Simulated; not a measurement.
Subject: the energy of one form of MgS over another. The value is E(A) − E(B), in meV per atom.

A: MgS (rock salt, Fm-3m), 2 atoms in the cell, k-point mesh 12×12×12 on the run's own vectors.
```
MgS
1.0
    0.00000     2.61484     2.61484
    2.61484     0.00000     2.61484
    2.61484     2.61484     0.00000
Mg S
1 1
Direct
  0.00000   0.00000   0.00000
  0.50000   0.50000   0.50000
```

B: MgS (zinc blende, F-43m), 2 atoms in the cell, k-point mesh 10×10×10 on the run's own vectors.
```xyz
2
Lattice="0.0000 2.8486 2.8486 2.8486 0.0000 2.8486 2.8486 2.8486 0.0000" Properties=species:S:1:pos:R:3 pbc="T T T"
Mg     0.0000     0.0000     0.0000
S      4.2729     4.2729     4.2729
```

All numbers come from an electronic-structure code, plane waves with PAW, its PAW set soft_1, cutoff 420 eV. The structures are at rest with PBE; other levels are single points on them. HSE06 runs on coarser k-point meshes, mended by the PBE difference between the two meshes. Neutral cells; Fermi-Dirac smearing of at most 0.05 eV in the solids, energies taken to zero width. The lattices are those relaxed with PBE, so at other levels the solids can be strained, which adds to the spread. A dispersion term (D3(BJ), or D4 for r2SCAN) was computed beside these levels and is taken off wherever the name lacks it. Nuclei at rest; no vibrational terms.

Task: Estimate the value that HSE06 returns for this input.

Result: -22 meV/atom for A less B, so MgS (rock salt, Fm-3m) (A) lies lower.

Task: List the value at the remaining levels and say how far they part.

Result: 
```json
[
 {"Level": "PBE", "value (meV/atom)": "-14", "less HSE06": "8"}
]
```

The levels shown span 8 meV/atom, from HSE06 (-22) to PBE (-14).
